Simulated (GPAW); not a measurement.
# GPAW run on SrP2Ru2 (I4/mmm, 5 atoms in the cell): self-consistent single point

Method: PBEsol, GPAW PAW datasets PBEsol (made by gpaw-setup) (plane waves; GPAW 25.7.0).

This input was run:

```python
from ase import Atoms
from ase.units import GPa
from gpaw import GPAW, PW

atoms = Atoms(['Sr', 'P', 'P', 'Ru', 'Ru'],
              cell=[[-2.015290, 2.015290, 5.692270],
                    [2.015290, -2.015290, 5.692270],
                    [2.015290, 2.015290, -5.692270]],
              scaled_positions=[[0.000000, 0.000000, 0.000000],
                                [0.650760, 0.650760, 0.000000],
                                [0.349240, 0.349240, 0.000000],
                                [0.250000, 0.750000, 0.500000],
                                [0.750000, 0.250000, 0.500000]],
              pbc=True)

calc = GPAW(mode=PW(550),
            xc='PBEsol',
            kpts=(7, 7, 7),
            occupations={'name': 'methfessel-paxton', 'width': 0.1, 'order': 0},
            nbands=-13,
            convergence={'density': 1e-05},
            symmetry={'symmorphic': False, 'tolerance': 0.0005},
            maxiter=150,
            txt='-')

atoms.calc = calc

energy = atoms.get_potential_energy()
print('Energy (eV):', round(energy, 6))
forces = atoms.get_forces()
print('Forces (eV/Ang):')
print(forces.round(5))
stress = atoms.get_stress()
print('Stress (GPa, Voigt):', (stress / GPa).round(4))
```

Output (repeated stretches shortened):

```
Input parameters:
  convergence: {density: 1e-05}
  kpts: [7 7 7]
  maxiter: 150
  mode: {ecut: 550.0,
         name: pw}
  nbands: -13
  occupations: {name: methfessel-paxton,
                order: 0,
                width: 0.1}
  symmetry: {symmorphic: False,
             tolerance: 0.0005}
  xc: PBEsol

species:
  Sr:
    name: Strontium
    Z: 38.0
    valence: 10
    core: 28
    charge: 0.0
    file: Sr.PBEsol.gz

    # Using partial waves for Sr as LCAO basis

  P:
    name: Phosphorus
    Z: 15.0
    valence: 5
    core: 10
    charge: 0.0
    file: P.PBEsol.gz

    # Using partial waves for P as LCAO basis

  Ru:
    name: Ruthenium
    Z: 44.0
    valence: 16
    core: 28
    charge: 0.0
    file: Ru.PBEsol.gz

    # Using partial waves for Ru as LCAO basis

Reference energy: -351382.446622  # eV

Spin-paired calculation

Convergence criteria:
 Maximum [total energy] change in last 3 cyles: 0.0005 eV / valence electron
 Maximum integral of absolute [dens]ity change: 1e-05 electrons / valence electron
 Maximum integral of absolute [eigenst]ate change: 4e-08 eV^2 / valence electron
 Maximum number of scf [iter]ations: 150

Symmetries present (total): 16
Symmetries with fractional translations: 0
343 k-points: 7 x 7 x 7 Monkhorst-Pack grid
40 k-points in the irreducible part of the Brillouin zone
       k-points in crystal coordinates                weights
   0:     0.00000000    0.00000000    0.00000000          1/343
   1:     0.14285714   -0.14285714    0.00000000          4/343
   2:     0.14285714   -0.14285714    0.14285714          4/343
   [... 7 lines left out ...]
          ...
  39:     0.42857143    0.42857143    0.42857143          8/343

Wave functions: Plane wave expansion
  Cutoff energy: 550.000 eV
  Number of coefficients (min, max): 2692, 2719
  Pulay-stress correction: 0.000000 eV/Ang^3 (de/decut=0.000000)

Occupation numbers: Methfessel-Paxton:
  width: 0.1000  # eV
  order: 0

Eigensolver

Densities:
  Coarse grid: 35*35*35 grid
  Fine grid: 70*70*70 grid
  Total Charge: 0.000000

Density mixing:
  Method: separate
  Backend: pulay
  Linear mixing parameter: 0.05
  old densities: 5
  Damping of long wavelength oscillations: 50

Hamiltonian:
  XC and Coulomb potentials evaluated on a 70*70*70 grid
  External potential:
    NoExternalPotential

XC parameters: PBEsol with 2 nearest neighbor stencil

Number of atoms: 5
Number of atomic orbitals: 39
Number of bands in calculation: 39
Number of valence electrons: 52
Bands to converge: occupied

Density initialized from atomic densities
  39 bands from LCAO basis set

Atomic positions and initial magnetic moments

Positions:
   0 Sr     0.000000    0.000000    0.000000    ( 0.0000,  0.0000,  0.0000)
   1 P     -0.000000    0.000000    7.408603    ( 0.0000,  0.0000,  0.0000)
   2 P      0.000000   -0.000000    3.975937    ( 0.0000,  0.0000,  0.0000)
   3 Ru     2.015290    0.000000    2.846135    ( 0.0000,  0.0000,  0.0000)
   4 Ru     0.000000    2.015290    2.846135    ( 0.0000,  0.0000,  0.0000)

Unit cell:
           periodic     x           y           z      points  spacing
  1. axis:    yes   -2.015290    2.015290    5.692270    35     0.1086
  2. axis:    yes    2.015290   -2.015290    5.692270    35     0.1086
  3. axis:    yes    2.015290    2.015290   -5.692270    35     0.0814

  Lengths:   6.365903   6.365903   6.365903
  Angles:  143.088079 143.088079  53.193143

Effective grid spacing dv^(1/3) = 0.1292

     iter     time        total  log10-change:
                         energy   eigst   dens
iter:   1 --:--:--   -40.088109
iter:   2 --:--:--   -40.016675   -0.62  -1.32
iter:   3 --:--:--   -39.050632   -1.43  -1.34
iter:   4 --:--:--   -39.266411   -2.05  -1.50
iter:   5 --:--:--   -38.847280   -1.61  -1.47
iter:   6 --:--:--   -38.852086   -2.33  -1.92
iter:   7 --:--:--   -38.811495   -2.67  -2.14
iter:   8 --:--:--   -38.818694   -3.40  -2.56
iter:   9 --:--:--   -38.810099c  -3.64  -2.56
iter:  10 --:--:--   -38.809699c  -4.32  -3.04
iter:  11 --:--:--   -38.809709c  -5.52  -3.24
iter:  12 --:--:--   -38.809670c  -5.56  -3.34
iter:  13 --:--:--   -38.809659c  -6.19  -3.44
iter:  14 --:--:--   -38.809667c  -7.11  -3.55
iter:  15 --:--:--   -38.809684c  -6.62  -3.57
iter:  16 --:--:--   -38.809662c  -5.86  -3.67
iter:  17 --:--:--   -38.809666c  -6.04  -3.81
iter:  18 --:--:--   -38.809658c  -6.84  -3.87
iter:  19 --:--:--   -38.809653c  -6.86  -4.06
iter:  20 --:--:--   -38.809651c  -7.27  -4.33
iter:  21 --:--:--   -38.809650c  -7.80c -4.57
iter:  22 --:--:--   -38.809650c  -8.05c -4.69
iter:  23 --:--:--   -38.809650c  -8.60c -4.80
iter:  24 --:--:--   -38.809649c  -8.56c -4.83
iter:  25 --:--:--   -38.809649c  -9.94c -5.40c

Converged after 25 iterations.

Dipole moment: (0.000000, -0.000000, 0.000000) |e|*Ang

Energy contributions relative to reference atoms: (reference = -351382.446622)

Kinetic:        +11.806354
Potential:      -13.606805
External:        +0.000000
XC:             -36.113340
Entropy (-ST):   -0.008467
Local:           -0.891625
SIC:             +0.000000
--------------------------
Free energy:    -38.813882
Extrapolated:   -38.809649

Showing only first 2 kpts
 Kpt  Band  Eigenvalues  Occupancy
  0    24      8.88037    1.81399
  0    25      8.88038    1.81394
  0    26      9.98393    0.00000
  0    27     10.22304    0.00000

  1    24      8.27431    2.00000
  1    25      8.35528    2.00000
  1    26      9.81280    0.00000
  1    27     10.39633    0.00000

Fermi level: 8.97388

No gap
No difference between direct/indirect transitions
Energy (eV): -38.809649

Forces in eV/Ang:
  0 Sr    0.00000    0.00000    0.00000
  1 P     0.00000    0.00000   -0.17118
  2 P     0.00000    0.00000    0.17118
  3 Ru    0.00000   -0.00000    0.00000
  4 Ru    0.00000   -0.00000    0.00000

Stress tensor:
     0.012629    -0.000000     0.000000
    -0.000000     0.012629     0.000000
     0.000000     0.000000     0.014030
Stress (GPa, Voigt): [ 2.0233  2.0233  2.2479  0.      0.     -0.    ]
```

The run converged in 25 iterations. GPAW prints stress with tension positive.

The starting cell comes from a database of computed structures (which also holds hypothetical and non-ambient phases and stackings), without a prior relaxation at this level. Spin polarisation is off.

Cost on one core of a shared machine: roughly 3 min.
